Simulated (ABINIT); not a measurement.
**Worked example: self-consistent single point of NiO (Fm-3m, 4 atoms in the cell) in ABINIT**

Method of the run: PBE, norm-conserving pseudopotentials (PseudoDojo nc-sr-05 PBE standard) (plane waves; ABINIT).

Input:

```
# NiO, PseudoDojo nc-sr-05 PBE standard
pp_dirpath "./"
pseudos "Ni.upf, O.upf"
acell 5.1194335624 5.1194335624 5.1194335624 Angstrom
rprim
         0.8164965809    0.4082482905    0.4082482905
         0.4082482905    0.8164965809    0.4082482905
         0.4082482905    0.4082482905    0.8164965809
natom 4
ntypat 2
znucl 28 8
typat 1 1 2 2
xred
         0.0000000000    0.0000000000    0.0000000000
         0.5000000000    0.5000000000    0.5000000000
         0.2500000000    0.2500000000    0.2500000000
         0.7500000000    0.7500000000    0.7500000000
chkprim 0
ecut 49
nsppol 2
spinat
      0 0 2
      0 0 -2
      0 0 0
      0 0 0
occopt 3
tsmear 0.02 eV
nband 31
kptopt 1
ngkpt 6 6 6
nshiftk 1
shiftk 0 0 0
nstep 60
tolvrs 1.0e-12
prtwf 0
prtden 0
prtvol 1
enunit 2
```

The program printed (abridged):

```
 Magnetic group, Shubnikov type IV
 Fedorov space group R-3 m (#166)
 Magnetic Bravais lattice hR_I (rhombohedral, centered magnetic, #31)

 -outvars: echo values of preprocessed input variables --------
            acell      9.6743273884E+00  9.6743273884E+00  9.6743273884E+00 Bohr
          chkprim           0
             ecut      4.90000000E+01 Hartree
           enunit           2
              ixc     -101130
         kptrlatt        6    0    0      0    6    0      0    0    6
          kptrlen      3.35128531E+01
            natom           4
            nband          31
            ngfft          64      64      64
             nkpt          32
           nspden           2
           nsppol           2
            nstep          60
             nsym          24
           ntypat           2
           occopt           3
            rprim      8.1649658090E-01  4.0824829050E-01  4.0824829050E-01
                       4.0824829050E-01  8.1649658090E-01  4.0824829050E-01
                       4.0824829050E-01  4.0824829050E-01  8.1649658090E-01
          spgroup         166
           spinat      0.0000000000E+00  0.0000000000E+00  2.0000000000E+00
                       0.0000000000E+00  0.0000000000E+00 -2.0000000000E+00
                       0.0000000000E+00  0.0000000000E+00  0.0000000000E+00
                       0.0000000000E+00  0.0000000000E+00  0.0000000000E+00
           tolvrs      1.00000000E-12
           tsmear      7.34986508E-04 Hartree
            typat      1  1  2  2
             xred      0.0000000000E+00  0.0000000000E+00  0.0000000000E+00
                       5.0000000000E-01  5.0000000000E-01  5.0000000000E-01
                       2.5000000000E-01  2.5000000000E-01  2.5000000000E-01
                       7.5000000000E-01  7.5000000000E-01  7.5000000000E-01
            znucl       28.00000    8.00000

== DATASET  1 ==================================================================

 Real(R)+Recip(G) space primitive vectors, cartesian coordinates (Bohr,Bohr^-1):
 R(1)=  7.8990552  3.9495276  3.9495276  G(1)=  0.1898961 -0.0632987 -0.0632987
 R(2)=  3.9495276  7.8990552  3.9495276  G(2)= -0.0632987  0.1898961 -0.0632987
 R(3)=  3.9495276  3.9495276  7.8990552  G(3)= -0.0632987 -0.0632987  0.1898961
 Unit cell volume ucvol=  2.4643107E+02 bohr^3
 Angles (23,13,12)=  3.35573098E+01  3.35573098E+01  3.35573098E+01 degrees

 getcut: wavevector=  0.0000  0.0000  0.0000  ngfft=  64  64  64
         ecut(hartree)=     49.000   => boxcut(ratio)=   2.09992

12 -101130 2 -1 1372                          pspcod,pspxc,lmax,lloc,mmax
     nproj     2     2     2

12 -101130 2 -1 936                           pspcod,pspxc,lmax,lloc,mmax
     nproj     2     2     1

   2.47294126E+03                                ecore*ucvol(ha*bohr**3)

_setup2: Arith. and geom. avg. npw (full set) are    4035.329    4035.313
--- !BeginCycle
solver: {iscf: 7, nstep: 60, nline: 4, wfoptalg: 0, }
tolerances: {tolvrs: 1.00E-12, }
...

     iter   Etot(hartree)     deltaE(h) residm    vres2    magn
 ETOT  1  -367.79131144410    -3.68E+02 4.53E-01 4.78E+03 0.077
 ETOT  2  -367.11762252309     6.74E-01 9.71E-02 5.37E+04 0.257
 ETOT  3  -368.48227492293    -1.36E+00 2.00E-02 5.60E+03 0.025
 ETOT  4  -368.40515117863     7.71E-02 2.30E-02 1.19E+04 0.242
 ETOT  5  -368.58349760951    -1.78E-01 2.92E-03 2.59E+02 0.000
 ETOT  6  -368.58910526338    -5.61E-03 1.38E-03 5.99E+01 0.000
   [... 12 lines left out ...]
 ETOT 19  -368.59080990201     3.07E-12 4.48E-05 1.39E-09 0.000
 ETOT 20  -368.59080990201    -5.34E-12 4.15E-05 1.27E-10 0.000
 ETOT 21  -368.59080990202    -2.90E-12 4.05E-05 3.69E-11 0.000
 ETOT 22  -368.59080990200     1.46E-11 3.64E-05 1.40E-11 0.000
 ETOT 23  -368.59080990202    -2.15E-11 3.60E-05 6.92E-14 0.000
 At SCF step   23       vres2   =  6.92E-14 < tolvrs=  1.00E-12 =>converged.

 Cartesian components of stress tensor (hartree/bohr^3)
  sigma(1 1)= -3.93555171E-05  sigma(3 2)=  9.86873469E-06
  sigma(2 2)= -3.93555171E-05  sigma(3 1)=  9.86873469E-06
  sigma(3 3)= -3.93555171E-05  sigma(2 1)=  9.86873469E-06

 Integrated electronic and magnetization densities in atomic spheres:
 Radius=ratsph(iatom), smearing ratsm=  0.0000. Diff(up-dn)=approximate z local magnetic moment.
 Atom    Radius    up_density   dn_density  Total(up+dn)  Diff(up-dn)
    1   2.00000     8.797594     7.396162     16.193756     1.401433
    2   2.00000     7.396162     8.797594     16.193756    -1.401433
    3   2.00000     3.104782     3.104782      6.209564     0.000000
    4   2.00000     3.104782     3.104782      6.209564     0.000000
  Sum:             22.403320    22.403320     44.806640     0.000000
 Total magnetization (from the atomic spheres):             0.000000
 Total magnetization (exact up - dn):                       0.000000

 ----iterations are completed or convergence reached----

 reduced coordinates (array xred) for    4 atoms
       0.000000000000      0.000000000000      0.000000000000
       0.500000000000      0.500000000000      0.500000000000
       0.250000000000      0.250000000000      0.250000000000
       0.750000000000      0.750000000000      0.750000000000
 cartesian forces (eV/Angstrom) at end:
    1      0.00000000000000     0.00000000000000    -0.00000000000000
    2     -0.00000000000000    -0.00000000000000     0.00000000000000
    3      0.00000000000000     0.00000000000000    -0.00000000000000
    4      0.00000000000000     0.00000000000000    -0.00000000000000
 frms,max,avg= 8.0727391E-29 1.8487461E-28   0.000E+00  0.000E+00  0.000E+00 e/A
 length scales=  9.674327388439  9.674327388439  9.674327388439 bohr
              =  5.119433562400  5.119433562400  5.119433562400 angstroms
 Fermi (or HOMO) energy (hartree) =   0.32547   Average Vxc (hartree)=  -0.48073
 Magnetization (Bohr magneton)=  0.00000000E+00
 Total spin up =  2.40000000E+01   Total spin down =  2.40000000E+01
   [... lines left out ...]
 Fermi (or HOMO) energy (eV) =   8.85642   Average Vxc (eV)= -13.08141
   [... lines left out ...]

 Eigenvalues (   eV  ) for nkpt=  32  k points, SPIN DOWN:
 kpt#   1, nband= 31, wtk=  0.00463, kpt=  0.0000  0.0000  0.0000 (reduced coord)
 -95.32376  -93.76567  -55.78410  -55.75927  -55.75927  -54.09366  -54.07667  -54.07667
 -11.23788   -9.84518    0.87142    3.40655    3.40655    6.09037    6.09037    6.09770
   6.50017    6.50017    6.62549    6.80786    6.80786    7.83357    7.83357    8.10018
  10.43726   10.43726   10.59626   14.58300   19.05879   23.04498   23.04498
 prteigrs : prtvol=0 or 1, do not print more k-points.

--- !EnergyTerms
comment             : Components of total free energy in Hartree
kinetic             :  1.80839657556769E+02
hartree             :  1.08664769830310E+02
xc                  : -5.12543550672629E+01
Ewald energy        : -2.38754204620199E+02
psp_core            :  1.00350223379145E+01
local_psp           : -3.19549124845202E+02
non_local_psp       : -5.85725750943528E+01
internal            : -3.68590809902024E+02
'-kT*entropy'       : -2.51127350760860E-14
total_energy        : -3.68590809902024E+02
total_energy_eV     : -1.00298660155123E+04
band_energy         : -3.37371433686716E+01
...

-Cartesian components of stress tensor (GPa)         [Pressure=  1.1579E+00 GPa]
- sigma(1 1)= -1.15787909E+00  sigma(3 2)=  2.90348150E-01
- sigma(2 2)= -1.15787909E+00  sigma(3 1)=  2.90348150E-01
- sigma(3 3)= -1.15787909E+00  sigma(2 1)=  2.90348150E-01

 Calculation completed.
```

The run converged in 23 iterations.

The starting cell has typed, rounded lattice constants, without a prior relaxation at this level. The magnetic order is the one reached from the typed start; others were not searched systematically.

Cost on one core of a shared machine: roughly 20 min.
